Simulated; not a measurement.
A computed series for BeTe: response to strain

The reference is BeTe in the zinc blende structure (space group F-43m, No. 216; a = 5.604 Å). Axes: x, y, z lie along the cube axes.

Strains are applied to the cell and any free atomic positions relax; under biaxial strain the out-of-plane vector relaxes too.

Method: PBEsol (plane waves to 420 eV, PAW, scalar-relativistic without spin-orbit coupling).

Candidates:
(a) biaxial strain +2.50 %, plane normal [111], relaxed out of plane
(b) biaxial strain −1.25 %, plane normal [111], relaxed out of plane
(c) biaxial strain +0.83 %, plane normal [111], relaxed out of plane
(d) biaxial strain +2.08 %, plane normal [111], relaxed out of plane
(e) biaxial strain −1.67 %, plane normal [111], relaxed out of plane

Order them by out-of-plane strain, highest first.

(e) biaxial strain −1.67 %, plane normal [111], relaxed out of plane (+0.72 %), (b) biaxial strain −1.25 %, plane normal [111], relaxed out of plane (+0.54 %), (c) biaxial strain +0.83 %, plane normal [111], relaxed out of plane (-0.34 %), (d) biaxial strain +2.08 %, plane normal [111], relaxed out of plane (-0.84 %), (a) biaxial strain +2.50 %, plane normal [111], relaxed out of plane (-1.00 %)

No phonon test of stability was made.

The program is a first-principles code.
